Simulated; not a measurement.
O on the 1x1 (0001) surface of hcp Y, one in a 1x1 cell, energies for each (11.6 Å²). Energies are against ½ O2(g), without zero-point or thermal terms; each row is named by its start.

The numbers are results of PBE (plane waves to 420 eV, PAW), not measurements.

Task: Which site binds most strongly?
A. hollow Y-Y-Y
B. hollow Y-Y-Y over Y at depth 2.8 Å
C. top Y

Result: B, hollow Y-Y-Y over Y at depth 2.8 Å. Adsorption energies: hollow Y-Y-Y over Y at depth 2.8 Å -6.13 eV; hollow Y-Y-Y -5.95 eV; top Y -1.84 eV.
